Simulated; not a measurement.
Step 4 of the relaxation of Cl on the O site in beta Ga2O3, charge +1: positions (Å) and forces (eV/Å). These are PBE, PAW (plane waves to 420 eV) values and carry that method's errors. 2×2×2 shifted k-points, no spin polarisation. The relaxation began from host sites, with small random moves. Other starts of this defect can end lower.

```
120
Lattice="12.4550 0.0000 0.0019 0.0000 9.2503 0.0000 -2.7845 0.0000 11.4200" Properties=species:S:1:pos:R:3:forces:R:3 pbc="T T T"
Ga    -0.0024    -0.0002     4.5212   -0.0532   -0.0018    0.0939
Ga     1.4704     1.6733     1.9924    0.0580    0.0782   -0.1539
Ga     3.3326    -0.0015     3.9323    0.0423    0.0064    0.0632
Ga     4.8307     1.5520     1.1840   -0.0016   -0.0332   -0.0397
Ga     6.2632     1.5401     4.5444    0.0108   -0.0044    0.0010
Ga     7.7598    -0.0017     1.7890    0.0211    0.0057   -0.0054
Ga     9.5197     1.5501     3.8969   -0.0056   -0.0003   -0.0102
Ga    11.0485    -0.0015     1.1661   -0.0039    0.0043   -0.0476
O     -0.9866     1.5452     4.2326    0.0254   -0.0176   -0.0377
Cl     2.1920     0.0025     0.3826    0.0625   -0.0196    0.3325
O      1.3647    -0.0010     3.1879    0.0046   -0.0040   -0.0400
O      3.4505     1.5596     2.5156   -0.0152   -0.0054    0.0075
O      2.9548     1.5385     5.0926    0.0021   -0.0055   -0.0606
O      5.8089    -0.0018     1.4864   -0.0486    0.0051   -0.0066
O      5.2603    -0.0013     4.2553   -0.0202    0.0076   -0.0051
O      8.1065     1.5402     0.6232    0.0078   -0.0034    0.0148
O      7.6089     1.5417     3.2153   -0.0034    0.0049   -0.0043
O      9.6939    -0.0010     2.4732   -0.0096   -0.0039    0.0229
O      9.1660     0.0000     5.0484   -0.0098   -0.0057   -0.0137
O     12.0685     1.5384     1.4504    0.0044   -0.0079    0.0352
Ga    -1.5730    -0.0009     9.7556   -0.1117    0.0071   -0.1421
Ga     0.1818     1.5411     7.4587   -0.0164    0.0013   -0.0061
Ga     1.9468    -0.0019     9.6136    0.0110    0.0004    0.0217
Ga     3.4462     1.5420     6.8861   -0.0127   -0.0144    0.0199
Ga     4.8434     1.5470    10.2507   -0.0211    0.0121   -0.0078
Ga     6.3739     0.0000     7.4983    0.0276    0.0048    0.0288
Ga     8.0748     1.5613     9.6287    0.0497    0.0131   -0.0449
Ga     9.6286     0.0005     6.8258   -0.0355    0.0067    0.0475
O     -2.4347     1.5899     9.9215    0.0165   -0.0533   -0.0215
O      0.5309     0.0002     6.2840    0.0053   -0.0067   -0.0495
O      0.0063    -0.0020     8.8137   -0.0294    0.0060   -0.0159
O      2.0742     1.5406     8.1899   -0.0022   -0.0150    0.0219
O      1.6101     1.5413    10.7883    0.0368    0.0309    0.0065
O      4.4372     0.0001     7.1777    0.0419   -0.0012   -0.0179
O      3.8680    -0.0019     9.9475   -0.0207    0.0009   -0.0161
O      6.7341     1.5424     6.3402    0.0000   -0.0156   -0.0244
O      6.2059     1.5412     8.9309   -0.0156   -0.0128    0.0058
O      8.3091     0.0011     8.1955    0.0023   -0.0092   -0.0020
O      7.7960    -0.0021    10.7919   -0.0113    0.0066    0.0372
O     10.6625     1.5222     7.1702    0.0082   -0.0002    0.0275
Ga    -0.0304     3.0951     4.5836    0.0076    0.0072    0.0045
Ga     1.5464     4.6241     1.7998   -0.0436   -0.0125    0.0158
Ga     3.3394     3.0942     3.9567   -0.0191   -0.0009    0.0503
Ga     4.8159     4.6237     1.1847    0.0155   -0.0007   -0.0239
Ga     6.2632     4.6247     4.5428    0.0042    0.0035    0.0301
Ga     7.7667     3.0842     1.7883    0.0218   -0.0144    0.0000
Ga     9.5072     4.6252     3.9306    0.0159   -0.0085    0.0021
Ga    11.0473     3.0882     1.1766   -0.0169    0.0282   -0.0181
O     -1.0107     4.6241     4.2519   -0.0371    0.0047    0.0179
O      1.8734     3.0776     0.6660   -0.0070    0.0061    0.0323
O      1.3621     3.1193     3.2930    0.0329   -0.0258   -0.0343
O      3.4519     4.6244     2.5127    0.0250   -0.0034   -0.0108
O      2.9640     4.6245     5.1113    0.0392    0.0000    0.0117
O      5.8221     3.0897     1.4801   -0.0377   -0.0080    0.0059
O      5.2657     3.0832     4.2557   -0.0185   -0.0053   -0.0037
O      8.1180     4.6243     0.6269    0.0035   -0.0005    0.0342
O      7.6168     4.6250     3.2239   -0.0021    0.0009   -0.0029
O      9.6895     3.0766     2.4899   -0.0088    0.0107    0.0010
O      9.1849     3.0755     5.0956   -0.0001    0.0021   -0.0050
O     12.0532     4.6246     1.4911    0.0018    0.0017   -0.0061
Ga    -1.3650     3.0840    10.2780   -0.0408    0.0188   -0.0040
Ga     0.1304     4.6252     7.5518   -0.0117   -0.0166    0.0241
Ga     1.9142     3.0865     9.6352    0.0101    0.0053   -0.0088
Ga     3.4318     4.6253     6.9106    0.0047   -0.0026    0.0128
Ga     4.8613     4.6242    10.2507    0.0181   -0.0077   -0.0329
Ga     6.3742     3.0904     7.4986    0.0350    0.0222    0.0330
Ga     8.1391     4.6250     9.6265    0.0092   -0.0157   -0.0286
Ga     9.6570     3.0785     6.8957   -0.0106   -0.0351    0.0373
O     -2.3694     4.6243     9.9883    0.0442    0.0221    0.0295
O      0.4957     3.1007     6.3511   -0.0109   -0.0051    0.0209
O     -0.0170     3.0689     8.9522    0.0206   -0.0112    0.0086
O      2.0594     4.6226     8.2155    0.0016    0.0139    0.0023
O      1.5428     4.6222    10.8115   -0.0134    0.0086    0.0356
O      4.4354     3.0848     7.1809   -0.0057   -0.0005   -0.0167
O      3.8548     3.0906     9.9548   -0.0002   -0.0037   -0.0037
O      6.7333     4.6253     6.3352    0.0019    0.0037   -0.0317
O      6.2186     4.6243     8.9322   -0.0171    0.0063    0.0030
O      8.2876     3.0901     8.2028   -0.0156    0.0066   -0.0179
O      7.7749     3.0918    10.8085   -0.0159   -0.0007    0.0237
O     10.6519     4.6252     7.1958    0.0169    0.0045   -0.0192
Ga    -0.0310     6.1535     4.5831    0.0106   -0.0144    0.0048
Ga     1.4716     7.5708     1.9927    0.0620   -0.0285   -0.1565
Ga     3.3402     6.1550     3.9583   -0.0254   -0.0096    0.0402
Ga     4.8311     7.6954     1.1829   -0.0184    0.0344   -0.0130
Ga     6.2646     7.7095     4.5443    0.0085   -0.0050    0.0016
Ga     7.7677     6.1640     1.7888    0.0064    0.0092   -0.0042
Ga     9.5210     7.6998     3.8968   -0.0090    0.0037   -0.0066
Ga    11.0472     6.1607     1.1765   -0.0070   -0.0303   -0.0196
O     -0.9851     7.7038     4.2301    0.0208    0.0242   -0.0278
O      1.8780     6.1710     0.6658   -0.0177   -0.0162    0.0390
O      1.3626     6.1262     3.2933    0.0257    0.0346   -0.0338
O      3.4484     7.6891     2.5146    0.0058    0.0026    0.0124
O      2.9535     7.7094     5.0928    0.0062    0.0148   -0.0438
O      5.8219     6.1581     1.4775   -0.0266   -0.0002    0.0165
O      5.2655     6.1668     4.2556   -0.0027    0.0047   -0.0012
O      8.1056     7.7068     0.6224    0.0149    0.0046    0.0229
O      7.6099     7.7067     3.2149   -0.0071   -0.0065   -0.0029
O      9.6906     6.1720     2.4903   -0.0136   -0.0057   -0.0015
O      9.1863     6.1746     5.0958    0.0007    0.0024   -0.0015
O     12.0710     7.7098     1.4502   -0.0095   -0.0015    0.0279
Ga    -1.3619     6.1647    10.2794   -0.0664   -0.0408   -0.0231
Ga     0.1814     7.7087     7.4577   -0.0115    0.0142   -0.0018
Ga     1.9124     6.1607     9.6378    0.0249   -0.0181   -0.0156
Ga     3.4459     7.7089     6.8874   -0.0180    0.0148    0.0093
Ga     4.8438     7.7000    10.2499   -0.0222   -0.0134   -0.0115
Ga     6.3748     6.1607     7.4978    0.0284   -0.0308    0.0372
Ga     8.0767     7.6873     9.6287    0.0345   -0.0132   -0.0499
Ga     9.6572     6.1725     6.8967   -0.0112    0.0216    0.0235
O     -2.4329     7.6580     9.9223    0.0174    0.0456   -0.0193
O      0.4947     6.1500     6.3510   -0.0077    0.0023    0.0205
O     -0.0148     6.1760     8.9526    0.0049    0.0288    0.0074
O      2.0738     7.7106     8.1915   -0.0014   -0.0035    0.0127
O      1.6045     7.7047    10.7903    0.0485   -0.0176   -0.0257
O      4.4348     6.1663     7.1825   -0.0018   -0.0051   -0.0252
O      3.8541     6.1567     9.9523   -0.0049    0.0150    0.0054
O      6.7360     7.7084     6.3402   -0.0046    0.0105   -0.0289
O      6.2065     7.7090     8.9307   -0.0105    0.0030    0.0032
O      8.2872     6.1600     8.2023   -0.0141   -0.0037   -0.0085
O      7.7754     6.1561    10.8081   -0.0191    0.0159    0.0296
O     10.6611     7.7288     7.1724    0.0243   -0.0031    0.0229
```

The cell's energy here lies 0.012 eV above the relaxed end, reached after 6 steps.
